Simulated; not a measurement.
Subject: the surface energy of the TaRh3(111) slab, the mean of its two faces. Reaction: 3 TaRh3 (Cu3Au type) → cell A.

Cell A: a slab of TaRh3 (Cu3Au type, Pm-3m) cut along (111), 12 atoms, hexagonal cell of 5.50 Å (26.2 Å²), symmetry P-3m1, 4.4 Å thick under 16 Å of vacuum, in-plane vectors held at the crystal's; planes from bottom to top: TaRh3 × 3; all atoms within 0.5 Å of the crystal's sites, so no reconstruction; spin state with PBE: run without spin, k-point mesh 10×10×1.
```yaml
crystal:
  lattice:
    - [5.50485, 0.00000, 0.00000]
    - [2.75243, 4.76734, 0.00000]
    - [0.00000, 0.00000, 20.49469]
  atoms:
    - { symbol: Ta, position: [0.83333, 0.83333, 0.39598] }
    - { symbol: Rh, position: [0.33595, 0.33595, 0.39290] }
    - { symbol: Rh, position: [0.82810, 0.33595, 0.39290] }
    - { symbol: Rh, position: [0.33595, 0.82810, 0.39290] }
    - { symbol: Ta, position: [0.50000, 0.50000, 0.50000] }
    - { symbol: Rh, position: [0.00000, 0.00000, 0.50000] }
    - { symbol: Rh, position: [0.50000, 0.00000, 0.50000] }
    - { symbol: Rh, position: [0.00000, 0.50000, 0.50000] }
    - { symbol: Ta, position: [0.16667, 0.16667, 0.60402] }
    - { symbol: Rh, position: [0.66405, 0.66405, 0.60710] }
    - { symbol: Rh, position: [0.17190, 0.66405, 0.60710] }
    - { symbol: Rh, position: [0.66405, 0.17190, 0.60710] }
```

Reference: TaRh3 (Cu3Au type, Pm-3m), 4 atoms in the cell, a perfect crystal on lattice vectors that match the other cells'; spin state with PBE: run without spin, k-point mesh 10×10×20 on the run's own vectors.

Plane-wave PAW calculations with the program, its default PAW set, cutoff 420 eV. The structures are at rest with PBE, within the held lattices. Neutral cells; Fermi-Dirac smearing of at most 0.10 eV in the solids, energies taken to zero width. A dispersion term (D3(BJ), or D4 for r2SCAN) was computed beside these levels and is taken off wherever the name lacks it. Nuclei at rest; no vibrational terms. Cells are local rest points, mostly with their start's symmetry. The runs are scalar-relativistic, without spin-orbit coupling. Values are for these cell sizes.

Task: Predict the value from PBE.

Result: 2.42 J/m², for 3 TaRh3 (Cu3Au type) → cell A.
